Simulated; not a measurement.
# Effect of S vacancy on TiS2

Consider a 27-atom supercell of TiS2 in the CdI2 type structure (space group P-3m1, No. 164; a = 3.2980 Å, c = 5.3401 Å; layered, stacked along the Cartesian z axis) at its relaxed geometry.

One thing is altered: a neutral S vacancy, atoms relaxed at fixed cell, starting from a slightly rattled geometry.

The values are results of plane-wave PAW DFT at the PBEsol-D3(BJ) level (unnamed code 420 eV), scalar-relativistic without spin-orbit coupling, not measurements. k-mesh 6×4×4 (Γ-centred); smearing 0.05 eV (Fermi–Dirac).

```
quantity     base  changed     shift
--------  -------  -------  --------
pressure  0.0 GPa  0.9 GPa  +0.9 GPa
```

The cell is small, so the values are those of an ordered compound at a high defect concentration; dilute-limit values will differ. The final runs are not spin-polarised. The defect cell is not spin-polarised.
